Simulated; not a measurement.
Consider SnTe in the rock salt structure (space group Fm-3m, No. 225).

```
SnTe
1.0
    0.00000     3.18559     3.18559
    3.18559     0.00000     3.18559
    3.18559     3.18559     0.00000
Te Sn
1 1
Cartesian
  0.00000   0.00000   0.00000
  3.18559   3.18559   3.18559
```

Level of theory: r2SCAN (PAW; 500 eV plane waves; no SOC), earlier PAW set.

Modification: hydrostatic tension (pressure −1 GPa).

Q: Predict the new mean gap deformation potential ΔEg/Δln V.

A: The mean gap deformation potential ΔEg/Δln V amounts to +3.0 eV.

The gap lies at L and was computed without spin-orbit coupling. Real SnTe has an inverted gap at L, which tension first narrows, so the positive sign holds for this level of theory and not for the real material. Load acts through the strain it causes; cell and atoms are relaxed under it. Stability against distortions was not tested.
